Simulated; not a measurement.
## CH4 on the (0001) surface of alpha quartz (every outer O closed by H; a constructed slab, bottom: O), one in a cell of 22 Å², started at the site 'top O'

Host crystal: alpha quartz, with a band gap (PBE, scalar-relativistic without spin-orbit coupling).

Method: PBE with D3(BJ) dispersion (plane waves to 420 eV, PAW).

Slab: 26 atoms, 9.4 Å thick at the start with caps and adatoms under the adsorbate (thin: gaps and levels are the slab's own); k 5x5x1, smearing 0.01 eV, dipole-corrected; 10 atoms held, the rest relaxed; no symmetry held; no spin, no spin-orbit, no U. At the end no host atom lies within bonding distance. In D3-corrected PBE this state lies 0.05 eV over the lowest of the starts that converged ('top H #2').

The adsorption energy against CH4(g) comes out as -0.12 eV and the gap of the slab on its k-mesh is 5.55 eV. The highest filled level below the top vacuum level is 7.89 eV. The change of the step from the bottom to the top vacuum level, against the clean slab is -0.044 eV and the energy released by relaxation is 0.94 eV. The height of the binding atom over the mean of the host atoms within 0.3 Å of the top one comes out as 5.922 bohr, the nearest host atoms of the binding atom is H at 3.06 Å, O at 3.45 Å, O at 3.68 Å and the largest move of a host atom comes out as 0.11 Å. The caution is the clean host was not checked against rearrangement in a larger or rattled cell. The note comes out as in the relaxation the adsorbate left its starting site by 1.5 Å and the cost is very roughly 25 core-minutes.

A negative adsorption energy means that the adsorbate is more stable on the surface than in its reference.
